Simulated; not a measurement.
Unnamed-code run on YFe2 (Fd-3m, 6 atoms in the cell): self-consistent single point.

Level of theory: PBEsol, PAW files made with PBE (plane waves; the unnamed code).

```yaml
crystal:
  lattice:
    - [0.00000, 3.67459, 3.67459]
    - [3.67459, 0.00000, 3.67459]
    - [3.67459, 3.67459, 0.00000]
  atoms:
    - { symbol: Y, position: [0.25000, 0.25000, 0.25000], spin: 1.0 }
    - { symbol: Y, position: [0.00000, 0.00000, 0.00000], spin: 1.0 }
    - { symbol: Fe, position: [0.62500, 0.62500, 0.62500], spin: 4.0 }
    - { symbol: Fe, position: [0.12500, 0.62500, 0.62500], spin: 4.0 }
    - { symbol: Fe, position: [0.62500, 0.62500, 0.12500], spin: 4.0 }
    - { symbol: Fe, position: [0.62500, 0.12500, 0.62500], spin: 4.0 }
```
(The spins are starting values, not results.)

Reference input (self-consistent single point, DFT, LDA (PW92), plane waves, PAW files made with PBE): kpoints.mp_grid.grid = 5 5 5; hamiltonian.xc = lda; hamiltonian.pseudopotentials = {kind: paw} (the program's default PAW files); magnetization.spin_polarized = true; scf.occupations.method = gaussian; scf.occupations.width = 0.02 Ry. This run's input differs from it in these lines:

Unnamed-code input:
```diff
@@ -15,3 +15,3 @@
 hamiltonian:
-  xc: lda
+  xc: pbesol
   pseudopotentials: { paw: { folder: ./paw }, kind: paw }
```

Output, abridged:

```
SCF iter   1: F=—  HF=-25391.940934 eV  |F-HF|=—  |Δ(HF+E_count)|=         —  Δρ=2.18e-1 (↑2.18e-1 ↓8.31e-2)  dr2=1.90e1  dr2_m=1.96e1  M=7.055 μB ∫|m|=8.102 μB  β_m=0.30  ethr=3.10e-3  ⟨swp⟩=5.0  Hψ=3793  notcnv=0
Mixer restart at iter 1: flushing history
all-band conjugate gradients solve this SCF's bands
preconditioner: auto → Kerker (q_TF=auto, 2.664 Å⁻¹)
spin=Collinear: Kerker preconditioning applied to the charge; magnetization (m = ρ↑ − ρ↓) channel mixes plain (no charge-response kernel on spin).
   [... lines left out ...]
SCF iter  11: F=—  HF=-25385.929010 eV  |F-HF|=—  |Δ(HF+E_count)|=   1.81e-7  Δρ=3.38e-6 (↑3.38e-6 ↓1.77e-6)  dr2=2.37e-9  dr2_m=5.75e-9  M=6.912 μB ∫|m|=9.683 μB  β_m=1.00  ethr=2.11e-9  ⟨swp⟩=1.6  Hψ=1308  notcnv=0  defer=165
SCF iter  12: F=-25385.929010 eV  HF=-25385.929010 eV  |F-HF|=1.49e-9  |Δ(HF+E_count)|=   1.44e-9  Δρ=6.20e-7 (↑6.20e-7 ↓5.08e-7)  dr2=1.69e-9  dr2_m=2.11e-11  M=6.912 μB ∫|m|=9.683 μB  ethr=2.75e-12  ⟨swp⟩=7.4  Hψ=4588  notcnv=0
SCF 1 converged in 12 iterations: F = -25385.929010 eV  dr2 = 1.69e-9
WARN: the starting moments were not kept: 2 of 6 ended reversed and 4 kept their direction, counting a site from 0.1 μB …
Magnetization: 6.9120 μB (46.4560 up, 39.5440 down)
   [... lines left out ...]
Absolute magnetization: 9.6828 μB (∫|ρ↑−ρ↓|, with the PAW one-centre terms)
Free energy (F): -25385.929010 eV
Fermi energy:    14.374170 eV
   [... lines left out ...]
  atom   1  Y     -0.00000000    -0.00000000    -0.00000000
   [... zero for the other atoms too ...]
--- Stress (GPa, compression-positive) ---
       -8.424256       0.000000       0.000000
        0.000000      -8.424256       0.000000
        0.000000       0.000000      -8.424256
  P = ⅓ Tr σ = -8.4243 GPa (-84.243 kbar)
  The stress holds the Pulay correction. Without it, at fixed plane waves, as pw.x and ABINIT print it: P = -8.4898 GPa
```

The run converged in 12 iterations. Against the reference run the pressure goes from -13.92 to -8.42 GPa and the size of the net moment goes from 1.10 to 1.15 μB/atom.

The starting cell comes from a database of computed structures (which also holds hypothetical and non-ambient phases and stackings), without a prior relaxation at this level. The magnetic order is the one reached from the typed start; others were not searched systematically. The program warned that a starting moment was not kept. With a pressure of about -8 GPa the cell is away from its equilibrium volume at this level. The unnamed code's pressure includes its estimate of the finite-basis (Pulay) stress.
